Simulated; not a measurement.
```
CELL_PARAMETERS angstrom
      4.25085     0.00000     0.00000
     -2.12543     3.68135     0.00000
      0.00000     0.00000    61.96518
ATOMIC_POSITIONS crystal
  Mg 0.00000 0.00000 0.99980
  Se 0.00000 0.00000 0.04171
  Mg 0.66667 0.33333 0.05524
  Se 0.66667 0.33333 0.09724
  Mg 0.33333 0.66667 0.11096
  Se 0.33333 0.66667 0.15295
  Mg 0.00000 0.00000 0.16670
  Se 0.00000 0.00000 0.20860
  Mg 0.33333 0.66667 0.22217
  Se 0.33333 0.66667 0.26408
  Mg 0.00000 0.00000 0.27765
  Se 0.00000 0.00000 0.31956
  Mg 0.33333 0.66667 0.33313
  Se 0.33333 0.66667 0.37504
  Mg 0.00000 0.00000 0.38858
  Se 0.00000 0.00000 0.43057
  Mg 0.66667 0.33333 0.44430
  Se 0.66667 0.33333 0.48628
  Mg 0.33333 0.66667 0.50003
  Se 0.33333 0.66667 0.54194
  Mg 0.66667 0.33333 0.55550
  Se 0.66667 0.33333 0.59741
  Mg 0.33333 0.66667 0.61098
  Se 0.33333 0.66667 0.65290
  Mg 0.66667 0.33333 0.66647
  Se 0.66667 0.33333 0.70838
  Mg 0.33333 0.66667 0.72191
  Se 0.33333 0.66667 0.76391
  Mg 0.00000 0.00000 0.77763
  Se 0.00000 0.00000 0.81961
  Mg 0.66667 0.33333 0.83337
  Se 0.66667 0.33333 0.87527
  Mg 0.00000 0.00000 0.88883
  Se 0.00000 0.00000 0.93075
  Mg 0.66667 0.33333 0.94432
  Se 0.66667 0.33333 0.98623
```

Calculation: PBE (plane waves to 420 eV, PAW). Scalar-relativistic, without spin–orbit coupling; PBE gaps are too small against experiment. Its k-point mesh 9×9×1, Fermi–Dirac width 0.01 eV.

Problem. Which polytype is this, and how does its energy compare with that of the cubic zinc-blende form (3C, not rock salt)?

Solution. MgSe 18R (hcchhh), stacking ACBABABACBCBCBACAC, hexagonality 67 %, space group R3m (a stacking that need not occur in nature); -3.4 meV/atom against 3C, layer spacing over a = 0.8098 (ideal 0.8165).
